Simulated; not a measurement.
**Amorphous IGZO (In6Ga12Zn6O33)**

It comes from a melt-quench run on a machine-learned potential (CHGNet), relaxed afterwards by DFT. O atoms were pushed apart under 1.9 Å during the dynamics, to hinder bonds among them. The hot cell started wider than the set density and was brought back towards it in steps. It is the lowest in DFT energy of 2 quenches. It is a model cell: composition and starting density were chosen by hand, and all elements were melted together. No dispersion term was used.

Methods: PBE, scalar-relativistic without spin-orbit coupling; r2SCAN, scalar-relativistic without spin-orbit coupling; HSE06, scalar-relativistic without spin-orbit coupling. Geometry, pressure, stress and energy are those of the PBE run. Its sampling: a 2×2×2 Γ-centred mesh; Fermi-Dirac width 0.02 eV; no spin polarisation. Other functionals are single points at the zone centre (r2SCAN at 500 eV; exact exchange cut at the cell's faces), free to take moments where seeds were set. At PBE the levels at the filled edge of the gap are localised (band-tail or defect states), and the nearest spread-out levels lie 1.2 eV apart at the zone centre.

```json
{
  "number_of_atoms_in_the_cell": "57",
  "Density (volume relaxed, without dispersion)": "5.51 g/cm³",
  "volume_per_atom": "12.94 Å^3",
  "Pressure on a 2×2×2 Γ-centred mesh": "0.18 GPa",
  "Largest force and stress component on that mesh (the relaxation ran on the zone centre alone)": "0.08 eV/Å and 0.2 GPa",
  "Energy relative to spinel ZnGa2O4 + bixbyite In2O3 (lowest mix at this level among the phases computed, not always the ambient ones)": "0.165 eV/atom",
  "Level gap on a 2×2×2 Γ-centred mesh (PBE)": "0.77 eV",
  "Level gap at the zone centre (PBE)": "0.88 eV",
  "Level gap at the zone centre (r2SCAN)": "1.31 eV",
  "Level gap at the zone centre (HSE06)": "2.47 eV"
}
```

Neighbours within In-In 3.12 Å, In-Ga 2.90 Å, In-Zn 2.90 Å, In-O 2.56 Å, Ga-Ga 2.68 Å, Ga-Zn 2.68 Å, Ga-O 2.44 Å, Zn-Zn 2.68 Å, Zn-O 2.36 Å, O-O 1.58 Å count as bonded. Two cations that share two anions don't count as bonded, nor two that share one unless they lie closer than In-In 3.04 Å, In-Ga 2.82 Å, In-Zn 2.82 Å, Ga-Ga 2.61 Å, Ga-Zn 2.61 Å, Zn-Zn 2.61 Å.

| Item | Value |
|---|---|
| Mean coordination of In by anions | 5.00 (1 with 4, 4 with 5, 1 with 6) |
| Mean coordination of Ga by anions | 4.58 (7 with 4, 3 with 5, 2 with 6) |
| Mean coordination of Zn by anions | 4.00 (1 with 3, 4 with 4, 1 with 5) |
| Mean coordination of O | 3.30 (23 with 3, 10 with 4) |
| Mean Ga-O bond | 1.944 Å (spread 0.106 Å, 55 counted) |
| Mean In-O bond | 2.184 Å (spread 0.098 Å, 30 counted) |

Its density started from a set value of 5.59 g/cm³. Cooling (nominally 170 K/ps over its main leg) ran many orders faster than in experiment, which tends to leave more defects and strain. Values belong to this one cell and scatter from quench to quench. Volume and shape were free in the relaxation.
